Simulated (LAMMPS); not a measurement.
LAMMPS 22 Jul 2025 runs on several systems. Levels: (1) classical MD, SNAP (Si_Zuo_JPCA2020.snapcoeff); (2) classical MD, Buckingham with full ionic charges; (3) classical MD, EAM (NiAlH_jea.eam.alloy); (4) classical MD, Tersoff (GaN.tersoff); (5) classical MD, Tersoff (SiC.tersoff). Common settings: task = MD, nve, shape (slab and sphere leave vacuum in the box) = bulk, neighbor skin = 2 Å, neigh_modify = every 1 delay 0 check yes, thermo = 100, newton = on (default), atom_modify sort (bins of 2 Å where set) = 1000 (default), comm_style = brick (default).

Hardware: Arm Neoverse V2, 96 cores on 1 socket, no SMT, 1 L3 cache group.

Each time is the median wall time of two to five repeats, run one at a time on the otherwise empty machine; start-up is included. Processes are pinned to neighbouring cores unless said otherwise. Build: PyPI wheel: MPICH, OPENMP and OPT packages. Other compilers and libraries give other times. Scratch files lie in a memory file system. A preparatory run goes ahead and isn't timed.

| job | system | level | potential | replicate | temperature | steps | timestep | on 8 cores | wall time | to run on 64 cores as |
|---|---|---|---|---|---|---|---|---|---|---|
| A | Si, 4096 atoms | (1) | SNAP, Si_Zuo_JPCA2020.snapcoeff Si_Zuo_JPCA2020.snapparam | 8×8×8 | 800 K | 100 | 1 fs | 8 ranks | 7.6 s | 64 ranks |
| B | MgO, 13824 atoms | (2) | Buckingham with full ionic charges | 12×12×12 | 1200 K | 500 | 1 fs | 8 ranks | 5.8 s | 64 ranks |
| C | NiAl, 5488 atoms | (3) | EAM, NiAlH_jea.eam.alloy | 14×14×14 | 800 K | 5000 | 2 fs | 8 ranks | 4.7 s | 64 ranks |
| D | GaN, 110592 atoms | (4) | Tersoff, GaN.tersoff | 24×24×24 | 800 K | 600 | 1 fs | 8 ranks | 20 s | 64 ranks |
| E | SiC, 21952 atoms | (5) | Tersoff, SiC.tersoff | 14×14×14 | 800 K | 1500 | 1 fs | 8 ranks | 7.8 s | 64 ranks |

### Question
All are to run on 64 cores. Order them by how well they scale to that count. (Efficiency counted from 8 cores.)

### Answer
Best first: D (89 %, 2.8 s), E (79 %, 1.2 s), A (65 %, 1.4 s), B (65 %, 1.1 s), C (57 %, 1.0 s). Within 8 % of each other: A and B.
